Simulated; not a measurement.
# How far PBE and PBEsol part for InP

Take InP in the wurtzite structure (space group P6_3mc, No. 186; a = 4.207 Å, c = 6.903 Å; a model cell, its experimental status unchecked) as the base.

(Cell as relaxed with PBE.)

Levels (PAW): PBE (420 eV, scalar-relativistic without spin-orbit coupling); PBEsol (420 eV, scalar-relativistic without spin-orbit coupling).

Each level relaxes its own structure.

```csv
quantity,PBE,PBEsol
volume per atom,26.45 Å³,…
lattice parameter a,4.207 Å,…
lattice parameter c,6.903 Å,…
band gap,0.50 eV,…
gap character,direct at Γ,…
electron mass,"0.042 mₑ along c, 0.045 mₑ across",…
```

Q: Predict the PBEsol column.

A: 
- volume per atom, PBEsol: 25.38 Å³
- lattice parameter a, PBEsol: 4.149 Å
- lattice parameter c, PBEsol: 6.810 Å
- band gap, PBEsol: 0.64 eV
- gap character, PBEsol: direct at Γ
- electron mass, PBEsol: 0.050 mₑ along c, 0.055 mₑ across

PBE's volume per atom lies 1.07 Å³ above PBEsol's (4.2 %); PBE's lattice parameter a lies 0.058 Å above PBEsol's (1.4 %); PBE's lattice parameter c lies 0.093 Å above PBEsol's (1.4 %); PBE's band gap lies 0.133 eV below PBEsol's; the two agree on the gap character. Neither level is exact; PBEsol is the comparison here, not a measurement.

Masses are band curvatures over ±0.01 Å⁻¹ around the edge. No phonon test of stability was made. This is not the structure that InP has at room temperature and ambient pressure.
